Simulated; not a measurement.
## Response to strain in Li2Se

The reference is Li2Se in the anti-fluorite structure (space group Fm-3m, No. 225; a = 6.006 Å). Axes: x, y, z lie along the cube axes.

Strains are applied to the cell and any free atomic positions relax; under biaxial strain the out-of-plane vector relaxes too.

Computed with PBE/PAW, spin-orbit coupling left out.

| case | gap character | ratio −ε⊥/ε∥ | electron mass | smallest direct gap |
|---|---|---|---|---|
| base | – | – | 0.63 mₑ along k, 0.32 mₑ across (at X) | 3.38 eV |
| biaxial strain −3.00 %, plane normal [001], relaxed out of plane | indirect, Γ → X | 0.54 | 0.59 mₑ along k, 0.32 mₑ across (at X) | 3.51 eV |
| biaxial strain −2.50 %, plane normal [001], relaxed out of plane | indirect, Γ → X | 0.54 | 0.60 mₑ along k, 0.32 mₑ across (at X) | 3.49 eV |
| biaxial strain −1.50 %, plane normal [001], relaxed out of plane | indirect, Γ → X | 0.53 | 0.61 mₑ along k, 0.32 mₑ across (at X) | 3.44 eV |
| biaxial strain −0.50 %, plane normal [001], relaxed out of plane | indirect, Γ → X | – | 0.62 mₑ along k, 0.32 mₑ across (at X) | 3.40 eV |
| biaxial strain +0.50 %, plane normal [001], relaxed out of plane | indirect, Γ → M | – | 0.62 mₑ along k, 0.32 mₑ across (at X) | 3.33 eV |
| biaxial strain +1.50 %, plane normal [001], relaxed out of plane | indirect, Γ → M | 0.50 | 0.61 mₑ along k, 0.33 mₑ across (at X) | 3.24 eV |
| biaxial strain +2.00 %, plane normal [001], relaxed out of plane | indirect, Γ → M | 0.50 | 0.60 mₑ along k, 0.33 mₑ across (at X) | 3.19 eV |
| biaxial strain +2.50 %, plane normal [001], relaxed out of plane | indirect, Γ → M | 0.49 | 0.60 mₑ along k, 0.34 mₑ across (at X) | 3.15 eV |
| biaxial strain +3.00 %, plane normal [001], relaxed out of plane | indirect, Γ → M | 0.49 | 0.59 mₑ along k, 0.34 mₑ across (at X) | 3.10 eV |

Effective masses come from finite differences of ±0.01 Å⁻¹. Along k means along the line from Γ to the band edge. Stability against distortions was not tested. Labels are those of the standard path for the cell's own space group.
